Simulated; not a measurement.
## Phonons of AgI (zinc blende, F-43m) at temperature

Method: the stochastic self-consistent harmonic approximation in a 3×3×3 supercell, PBE. Another polymorph of this substance is known too; which is more stable was not tested here. Spin-orbit coupling is not included. The cell is fixed at its relaxed static size. Melting and transitions to other phases are not modelled. An odd repeat of the supercell leaves out some zone-boundary points, where instabilities often lie. Frequencies in cm⁻¹ at q = (0.00, 0.33, 0.67) (fractions of the primitive reciprocal vectors), each column in ascending order, rows equal in every column written once; i marks an imaginary mode. The auxiliary (Gaussian) frequencies are positive by construction; the free-energy Hessian decides stability.

```json
[
 {"harmonic": "25", "Gaussian 300 K": "26", "Hessian 300 K": "23", "Gaussian 600 K": "26", "Hessian 600 K": "20"},
 {"harmonic": "34", "Gaussian 300 K": "35", "Hessian 300 K": "31", "Gaussian 600 K": "35", "Hessian 600 K": "27"},
 {"harmonic": "77", "Gaussian 300 K": "78", "Hessian 300 K": "70", "Gaussian 600 K": "79", "Hessian 600 K": "65"},
 {"harmonic": "99", "Gaussian 300 K": "100", "Hessian 300 K": "90", "Gaussian 600 K": "100", "Hessian 600 K": "83"},
 {"harmonic": "100", "Gaussian 300 K": "102", "Hessian 300 K": "93", "Gaussian 600 K": "104", "Hessian 600 K": "89"},
 {"harmonic": "109", "Gaussian 300 K": "110", "Hessian 300 K": "99", "Gaussian 600 K": "111", "Hessian 600 K": "94"}
]
```

- pressure at 300 K in this cell = 0.271 ± 0.003 GPa
- pressure at 600 K in this cell = 0.50 ± 0.02 GPa
- pressure near 300 K by path-integral sampling of the fitted surface = 0.28 GPa (marked doubtful by the run)
- static pressure = 0.01 GPa
- largest statistical error of the Hessian column at 300 K = 0.5 cm⁻¹
- largest statistical error of the Hessian column at 600 K = 1.3 cm⁻¹

Over all wave vectors of the supercell the softest harmonic mode is 20 cm⁻¹ at q = (0.00, 0.00, 0.33); the softest of the Hessian is 18 cm⁻¹ at q = (0.00, 0.00, 0.33) at 300 K (error under 1; the run's verdict: stable), 16 cm⁻¹ at q = (0.00, 0.00, 0.33) at 600 K (error under 1; the run's verdict: stable). That verdict covers only small vibrations about the lattice sites. At 600 K path-integral sampling of the fitted surface failed, because ions moved far from their sites in about 26 % of the steps. Real AgI is by then in another phase, a superionic one with mobile silver ions.
